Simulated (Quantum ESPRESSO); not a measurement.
# Worked example: self-consistent single point of CsGeBr3 (P1, 5 atoms in the cell) in Quantum ESPRESSO

Method: PBEsol, PseudoDojo standard norm-conserving (PBESOL) pseudopotentials (plane waves; Quantum ESPRESSO).

This input was run:

```fortran
&CONTROL
   calculation = 'scf'
   prefix = 'scf'
   outdir = './out'
   pseudo_dir = './'
   tprnfor = .true.
   tstress = .true.
/
&SYSTEM
   ibrav = 0
   nat = 5
   ntyp = 3
   ecutwfc = 80
   occupations = 'smearing'
   smearing = 'fd'
   degauss = 0.000734986
/
&ELECTRONS
   conv_thr = 1.0e-11
/
ATOMIC_SPECIES
Cs   132.9055  Cs.upf
Ge    72.6300  Ge.upf
Br    79.9040  Br.upf
CELL_PARAMETERS {angstrom}
   5.53333000     0.00000000     0.00000000
   0.00000000     5.53333000     0.00000000
   0.00000000     0.00000000     5.53333000
ATOMIC_POSITIONS {crystal}
Cs    0.00177000    0.00334700   -0.00113400
Ge    0.50375700    0.48009600    0.51086600
Br    0.51305900    0.52148500   -0.00205200
Br    0.00450200    0.51031100    0.49196500
Br    0.47691300   -0.01523800    0.50035500
K_POINTS {automatic}
3 3 3  0 0 0
```

Output (repeated stretches shortened):

```
     G-vector sticks info
     --------------------
     sticks:   dense  smooth     PW     G-vecs:    dense   smooth      PW
     Sum        2785    2785    749               110699   110699   15515

     bravais-lattice index     =            0
     lattice parameter (alat)  =      10.4565  a.u.
     unit-cell volume          =    1143.2898 (a.u.)^3
     number of atoms/cell      =            5
     number of atomic types    =            3
     number of electrons       =        44.00
     number of Kohn-Sham states=           26
     kinetic-energy cutoff     =      80.0000  Ry
     charge density cutoff     =     320.0000  Ry
     scf convergence threshold =      1.0E-11
     mixing beta               =       0.7000
     number of iterations used =            8  plain     mixing
     Exchange-correlation= PBESOL
                           (   1   4  10   8   0   0   0)

     crystal axes: (cart. coord. in units of alat)
               a(1) = (   1.000000   0.000000   0.000000 )
               a(2) = (   0.000000   1.000000   0.000000 )
               a(3) = (   0.000000   0.000000   1.000000 )

     reciprocal axes: (cart. coord. in units 2 pi/alat)
               b(1) = (  1.000000  0.000000  0.000000 )
               b(2) = (  0.000000  1.000000  0.000000 )
               b(3) = (  0.000000  0.000000  1.000000 )

     ./Cs.upf
     Pseudo is Norm-conserving + core correction, Zval =  9.0
     Using radial grid of 2384 points,  8 beta functions with:

     ./Ge.upf
     Pseudo is Norm-conserving + core correction, Zval = 14.0
     Using radial grid of 1560 points,  6 beta functions with:

     ./Br.upf
     Pseudo is Norm-conserving + core correction, Zval =  7.0
     Using radial grid of 1098 points,  6 beta functions with:

     atomic species   valence    mass     pseudopotential
     Cs                9.00   132.90550     Cs( 1.00)
     Ge               14.00    72.63000     Ge( 1.00)
     Br                7.00    79.90400     Br( 1.00)

     No symmetry found

   Cartesian axes

     site n.     atom                  positions (alat units)
         1        Cs     tau(   1) = (   0.0017700   0.0033470  -0.0011340  )
         2        Ge     tau(   2) = (   0.5037570   0.4800960   0.5108660  )
         3        Br     tau(   3) = (   0.5130590   0.5214850  -0.0020520  )
         4        Br     tau(   4) = (   0.0045020   0.5103110   0.4919650  )
         5        Br     tau(   5) = (   0.4769130  -0.0152380   0.5003550  )

     number of k points=    14  Fermi-Dirac smearing, width (Ry)=  0.0007
                       cart. coord. in units 2pi/alat
        k(    1) = (   0.0000000   0.0000000   0.0000000), wk =   0.0740741
        k(    2) = (   0.0000000   0.0000000   0.3333333), wk =   0.1481481
        k(    3) = (   0.0000000   0.3333333   0.3333333), wk =   0.1481481
   [... 11 lines left out ...]

     Dense  grid:   110699 G-vectors     FFT dimensions: (  60,  60,  60)

     Initial potential from superposition of free atoms

     starting charge      43.9626, renormalised to      44.0000

     Self-consistent Calculation

     iteration #  1     ecut=    80.00 Ry     beta= 0.70
     Davidson diagonalization with overlap
     ethr =  1.00E-02,  avg # of iterations =  3.7

     Threshold (ethr) on eigenvalues was too large:
     Diagonalizing with lowered threshold

     Davidson diagonalization with overlap
     ethr =  2.19E-04,  avg # of iterations =  7.4

     total energy              =    -319.82898459 Ry
     estimated scf accuracy    <       0.08628446 Ry

     iteration #  2     ecut=    80.00 Ry     beta= 0.70
     Davidson diagonalization with overlap
     ethr =  1.96E-04,  avg # of iterations =  3.9

     total energy              =    -319.85452877 Ry
     estimated scf accuracy    <       0.03378867 Ry

     iteration #  3     ecut=    80.00 Ry     beta= 0.70
     Davidson diagonalization with overlap
     ethr =  7.68E-05,  avg # of iterations =  2.6

     total energy              =    -319.86181945 Ry
     estimated scf accuracy    <       0.00039906 Ry

   [... 6 blocks of this kind left out ...]

     iteration # 10     ecut=    80.00 Ry     beta= 0.70
     Davidson diagonalization with overlap
     ethr =  1.18E-12,  avg # of iterations =  2.6

     total energy              =    -319.86200238 Ry
     estimated scf accuracy    <          9.4E-11 Ry

     iteration # 11     ecut=    80.00 Ry     beta= 0.70
     Davidson diagonalization with overlap
     ethr =  2.14E-13,  avg # of iterations =  3.6

     End of self-consistent calculation

          k = 0.0000 0.0000 0.0000 ( 13805 PWs)   bands (ev):

   -20.4657 -20.4653 -20.4597 -20.4589 -20.4576 -16.5981 -10.7299  -9.9662
    -9.9540  -3.4386  -3.4339  -3.4322  -2.2523  -0.3968  -0.3680  -0.3351
     2.2136   2.2425   2.2550   2.4881   2.4945   2.5034   7.7376   8.4744
     8.4895   8.8407

          k = 0.0000 0.0000 0.3333 ( 13814 PWs)   bands (ev):

   -20.4655 -20.4647 -20.4597 -20.4590 -20.4577 -16.5953 -10.5955 -10.1204
    -9.9512  -3.4085  -3.4058  -3.3925  -3.0374  -0.3583  -0.3100   1.1334
     1.9298   2.0557   2.1862   2.3152   2.3441   2.6287   7.3366   8.8673
     9.0867   9.3527

   [... 12 blocks of this kind left out ...]

     the Fermi energy is     5.9138 ev

!    total energy              =    -319.86200238 Ry
     estimated scf accuracy    <          4.5E-12 Ry
     smearing contrib. (-TS)   =       0.00000000 Ry
     internal energy E=F+TS    =    -319.86200238 Ry

     The total energy is F=E-TS. E is the sum of the following terms:
     one-electron contribution =    -148.00437310 Ry
     hartree contribution      =      93.17137660 Ry
     xc contribution           =     -87.65565612 Ry
     ewald contribution        =    -177.37334975 Ry

     convergence has been achieved in  11 iterations

     Forces acting on atoms (cartesian axes, Ry/au):

     atom    1 type  1   force =    -0.00033977    0.00015868    0.00007925
     atom    2 type  2   force =    -0.00147851    0.00555669   -0.00074242
     atom    3 type  3   force =    -0.00170021   -0.00874832   -0.00233138
     atom    4 type  3   force =    -0.00279040   -0.00654128    0.00245374
     atom    5 type  3   force =     0.00630890    0.00957423    0.00054081

     Total force =     0.017521     Total SCF correction =     0.000009

          total   stress  (Ry/bohr**3)                   (kbar)     P=      -12.31
  -0.00008401   0.00000113  -0.00000045          -12.36        0.17       -0.07
   0.00000113  -0.00008719  -0.00000539            0.17      -12.83       -0.79
  -0.00000045  -0.00000539  -0.00007993           -0.07       -0.79      -11.76

   JOB DONE.
```

The run converged in 11 iterations.

The starting cell comes from a database of computed structures (which also holds hypothetical and non-ambient phases and stackings), without a prior relaxation at this level. Its atoms were displaced at random from the sites of space group no. 221.

Cost on one core of a shared machine: roughly 80 s.
